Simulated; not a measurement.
The parent structure is Ti in the hcp (Mg type) structure (space group P6_3/mmc, No. 194; a = 2.9364 Å, c = 4.6402 Å; relaxed with 0.1 eV smearing). Axes: x lies along a and z along c of the hexagonal cell.

All numbers come from Kohn–Sham DFT with the r2SCAN functional, run with PAW and 500 eV plane waves, no spin-orbit coupling.

Strains are applied to the cell and any free atomic positions relax.

One change was made to it. Results:

The shortest interatomic distance decreases by 0.0094 Å (2.874 Å → 2.864 Å); the energy hardly moves.

Q: Name the change that was made.
(A) uniaxial strain ε_zz = −2.50 %
(B) uniaxial strain ε_zz = −1.00 %
(C) uniaxial strain ε_zz = −0.50 %
(D) uniaxial strain ε_zz = −1.50 %

A: C, uniaxial strain ε_zz = −0.50 %. For comparison, the shortest interatomic distance in the other runs: uniaxial strain ε_zz = −1.50 % gives 2.845 Å; uniaxial strain ε_zz = −1.00 % gives 2.855 Å; uniaxial strain ε_zz = −2.50 % gives 2.827 Å.

Stability against distortions was not tested. The final runs are not spin-polarised.
